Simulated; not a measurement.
Smallest direct gap on the k points sampled of cubic perovskite RbZnF3 at several levels of theory

No measured value is used here.

| level (code) | value (eV) |
|---|---|
| LDA+SOC | [?] |
| BLYP | 5.28 |
| PBE+SOC | 5.20 |
| PBEsol+SOC | 5.04 |
| RPBE | 5.42 |
| r²SCAN+SOC | 6.10 |
| B3LYP (VWN-RPA form) | 7.75 |
| HSE06+SOC | 7.55 |
| PBE0 | 8.34 |
| r²SCAN0 | [?] |
| Hartree–Fock | [?] |

Q: Some entries are withheld; supply them.

A: 
- LDA+SOC, value (eV): 4.92
- r²SCAN0, value (eV): 8.95
- Hartree–Fock, value (eV): 18.24

At these levels the smallest gap is indirect and lower: LDA+SOC 3.60, BLYP 3.91, PBE+SOC 3.84, PBEsol+SOC 3.68, RPBE 4.03, r²SCAN+SOC 4.62, B3LYP (VWN-RPA form) 6.47, HSE06+SOC 6.31, PBE0 7.05, r²SCAN0 7.62, Hartree–Fock 17.19 eV. Computed values are for a static lattice. Spin–orbit coupling is included only where a level's name says +SOC; with heavier elements it mostly lowers gaps and can invert bands.  Values are at the measured cell. Cutoffs and k meshes differ between the levels. The program's density-functional and Hartree–Fock values are scalar-relativistic unless marked +SOC, with PAW data made under PBE.
